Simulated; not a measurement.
The reference is WC (space group P-6m2, No. 187; relaxed with 0.1 eV smearing).

```xyz
2
Lattice="2.9225 0.0000 0.0000 -1.4612 2.5309 0.0000 0.0000 0.0000 2.8462" Properties=species:S:1:pos:R:3 pbc="T T T"
W      0.0000     0.0000     0.0000
C      0.0000     1.6873     1.4231
```

Cartesian axes are those of the cell as printed.

Computed with PBE, no SOC.

Now apply this change: uniaxial strain ε_xx = +1.50 %, all other strain components held at zero; the atoms relax in the strained cell.

**Question.** Predict the stress tensor and what it implies for the stiffness.

**Answer.** Stress of the strained cell less that of the base (GPa, compression positive):
```
   -9.9     0.0     0.0
    0.0    -3.3     0.0
    0.0     0.0    -2.5
```

Then −Δσ_ii/ε with ε = 0.0150 gives secant stiffness values (nonlinear terms included at this strain): C11 ≈ 662 GPa, C12 ≈ 220 GPa and C13 ≈ 164 GPa.

As a check, the harmonic strain energy −½ V₀ Δσ:ε is 4.9 meV/atom; the computed energy rise is 5.0 meV/atom.

Stability against distortions was not tested. All final runs are without spin polarisation.
